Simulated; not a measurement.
# Worked sum: formation energy of MoS2 (P6₃/mmc) from the elements

Consider the formation energy of MoS2 (P6₃/mmc) from the elements. Reaction: 2 S (Fddd) + Mo (bcc) → MoS2 (P6₃/mmc). The sign is products less reactants. The value is per atom of the solid.

MoS2 (P6₃/mmc), 6 atoms in the cell; spin state with PBE: run without spin. Conventional cell: a = 3.149 Å, b = 3.149 Å, c = 12.091 Å, α = 90.00°, β = 90.00°, γ = 120.00°.

Method: PAW, neutral cells at 0 K with nuclei at rest, on structures from PBE+D3(BJ). The program runs with its PAW set soft_1. Other levels take these structures. The lattices are those relaxed with PBE+D3(BJ), so at other levels the solids can be strained. Larger cells are relaxed from a start prepared with the learned potential CHGNet, on a coarser mesh till forces fall under 0.03 eV/Å, which some starts already meet. A dispersion term (D3(BJ), or D4 for r2SCAN) was computed beside these levels and is taken off wherever the name lacks it. No Hubbard U is applied.

Total energies of the cells in eV, at zero smearing width. They compare only within one column; the weights balance every element.

```
cell            atoms  weight           PBE
--------------  -----  ------  ------------
MoS2 (P6₃/mmc)      6      +8  -13525.54182
S (Fddd)           32      −1  -28864.73749
Mo (bcc)            1     −16   -4956.04597
```

PBE: 8 × (-13525.54182) − (-28864.73749) − 16 × (-4956.04597) = -42.861 eV; dividing by 48 atoms gives -0.89 eV/atom.

What follows from the PBE value: A formula unit of MoS2 has 3 atoms, so it forms with -0.8929 × 3 = -2.679 eV, or -258.5 kJ/mol at 96.485 kJ/mol per eV.
